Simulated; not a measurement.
Cell and atoms of molten silicon oxynitride (Si30O12N32): The frame is taken from the liquid, at a set temperature of 3300 K (the stretch ran at a mean of 3387 K), run with the CHGNet potential and a short-range wall. O and N atoms were pushed apart under 1.9 Å during the dynamics, to hinder bonds among them. The volume is set by the preparation, not predicted. It is a model cell: composition and starting density were chosen by hand, and all elements were melted together. Levels lie close to the Fermi energy in this frame, and no moments were tried. The stretch lasted under a few ps.

```
CELL_PARAMETERS angstrom
      9.46799     0.00000     0.00000
      0.00000     9.46799     0.00000
      0.00000     0.00000     9.46799
ATOMIC_POSITIONS crystal
  Si 0.43871 0.34963 0.11195
  Si 0.83741 0.36464 0.68255
  Si 0.89307 0.10649 0.80937
  Si 0.01077 0.85581 0.05881
  Si 0.66414 0.56164 0.95823
  Si 0.07525 0.98325 0.41813
  Si 0.18517 0.25520 0.56742
  Si 0.98323 0.51314 0.36618
  Si 0.67549 0.87567 0.10698
  Si 0.17637 0.56735 0.16353
  Si 0.07574 0.84461 0.74330
  Si 0.72159 0.31063 0.05849
  Si 0.06774 0.11693 0.00873
  Si 0.69952 0.73880 0.72527
  Si 0.41988 0.02266 0.06757
  Si 0.17035 0.25872 0.23295
  Si 0.47734 0.55595 0.67656
  Si 0.32793 0.76086 0.58608
  Si 0.71726 0.46831 0.37636
  Si 0.16910 0.36178 0.86263
  Si 0.50056 0.63099 0.15658
  Si 0.38644 0.47229 0.43338
  Si 0.93113 0.78834 0.30782
  Si 0.90891 0.36210 0.94380
  Si 0.23263 0.61470 0.92609
  Si 0.51464 0.94417 0.73896
  Si 0.09943 0.55754 0.62901
  Si 0.39459 0.85867 0.27824
  Si 0.57485 0.24924 0.61355
  Si 0.90627 0.97692 0.64143
  O  0.90818 0.97111 0.34577
  O  0.37915 0.85714 0.44923
  O  0.21410 0.25086 0.72011
  O  0.08294 0.98323 0.62572
  O  0.23132 0.47019 0.04380
  O  0.60564 0.79690 0.60246
  O  0.56039 0.08213 0.60742
  O  0.53448 0.80010 0.23874
  O  0.43473 0.62625 0.52525
  O  0.57938 0.02151 0.11164
  O  0.34158 0.64837 0.23805
  O  0.41017 0.19623 0.04806
  N  0.86882 0.80579 0.69127
  N  0.96026 0.44613 0.53197
  N  0.68821 0.88582 0.82091
  N  0.32812 0.36651 0.25025
  N  0.44694 0.38316 0.57909
  N  0.82739 0.13856 0.65965
  N  0.48806 0.50175 0.03795
  N  0.82995 0.83634 0.15478
  N  0.14613 0.17291 0.40552
  N  0.71774 0.32131 0.85128
  N  0.70951 0.34090 0.51409
  N  0.03592 0.42151 0.22989
  N  0.01705 0.39772 0.76350
  N  0.11091 0.73472 0.91274
  N  0.12813 0.72982 0.60342
  N  0.84602 0.61050 0.34139
  N  0.86518 0.21974 0.04156
  N  0.78620 0.46867 0.07103
  N  0.59026 0.30514 0.76809
  N  0.06643 0.72351 0.17074
  N  0.29073 0.93608 0.15997
  N  0.04598 0.00610 0.87788
  N  0.13079 0.08578 0.18116
  N  0.60910 0.59178 0.77307
  N  0.33255 0.86188 0.72156
  N  0.30138 0.54773 0.77930
  N  0.61161 0.72647 0.02328
  N  0.55712 0.49091 0.27771
  N  0.12454 0.26430 0.98615
  N  0.41056 0.95025 0.88266
  N  0.67275 0.03791 0.88536
  N  0.22216 0.42765 0.50149
```

Method: PBE, scalar-relativistic without spin-orbit coupling (plane waves to 420 eV, PAW). Sampling: the zone centre alone; Fermi-Dirac width 0.1 eV; no spin polarisation. One k-point is coarse where levels lie close to the Fermi energy, as here: forces can move by some tenths of an eV/Å on a denser mesh.

Problem. What static pressure (without the ions' kinetic part) does the frame have on this sampling and cutoff?

Solution. 10.82 GPa

Problem. Predict the force on each atom.

Solution. 
```tsv
atom	Fx	Fy	Fz
Si1	3.06	-0.80	1.51
Si2	0.65	-0.23	-4.65
Si3	-1.96	2.33	10.37
Si4	0.51	-2.66	-0.52
Si5	-2.92	0.18	0.88
Si6	1.58	1.48	-3.21
Si7	-0.67	2.71	-8.94
Si8	2.21	-2.68	2.03
Si9	-3.59	-0.79	-1.51
Si10	-3.32	2.89	7.07
Si11	2.55	-3.44	3.10
Si12	-7.68	-4.29	2.37
Si13	-2.27	-4.54	6.10
Si14	1.57	1.59	-0.22
Si15	-4.02	-0.02	-3.94
Si16	-1.49	0.85	1.96
Si17	-4.08	-6.94	1.25
Si18	-2.23	1.44	-2.65
Si19	-2.14	0.48	-0.10
Si20	2.27	0.88	-5.94
Si21	2.44	0.48	0.90
Si22	0.49	-3.54	-3.66
Si23	-0.63	-0.59	-1.70
Si24	2.93	1.39	-0.51
Si25	2.48	1.39	-1.16
Si26	1.38	0.90	-1.28
Si27	0.25	-5.12	-2.01
Si28	-8.02	1.06	2.96
Si29	-0.69	0.88	-4.64
Si30	-4.11	-1.89	-5.83
O31	0.15	-0.02	2.87
O32	-1.40	0.81	-0.87
O33	1.85	-1.47	6.20
O34	-0.59	0.90	-1.53
O35	0.23	0.61	-5.04
O36	-1.83	1.23	-1.73
O37	-1.99	-2.68	0.62
O38	7.48	-1.97	-0.13
O39	-1.57	1.01	-1.12
O40	3.19	-0.79	1.99
O41	-2.47	0.19	0.04
O42	-1.18	-0.28	-0.96
N43	4.32	0.78	-1.33
N44	0.33	0.93	2.18
N45	-3.94	5.24	3.25
N46	-1.44	-1.07	1.76
N47	2.09	-0.03	0.55
N48	0.43	1.38	-4.67
N49	0.88	-0.49	-4.66
N50	4.65	0.31	-0.83
N51	-0.41	-1.32	4.26
N52	-2.35	0.74	-3.30
N53	0.62	1.06	-0.32
N54	3.89	-0.80	-1.98
N55	-1.84	2.76	3.39
N56	-2.97	3.12	-2.05
N57	1.86	-0.86	-0.81
N58	-2.67	2.72	0.48
N59	4.12	-4.05	0.39
N60	2.45	4.27	-2.61
N61	3.15	2.15	7.62
N62	0.16	-1.35	2.85
N63	3.40	-0.32	0.18
N64	-1.62	-2.13	-1.43
N65	-2.26	0.50	-2.07
N66	4.63	0.29	2.97
N67	0.85	1.74	1.80
N68	0.20	-1.41	-0.85
N69	-0.10	-1.52	0.65
N70	1.62	0.90	4.30
N71	1.68	4.82	1.50
N72	0.72	1.46	1.60
N73	4.03	-4.00	-2.00
N74	-2.92	3.31	0.80
```
(forces in eV/Å)
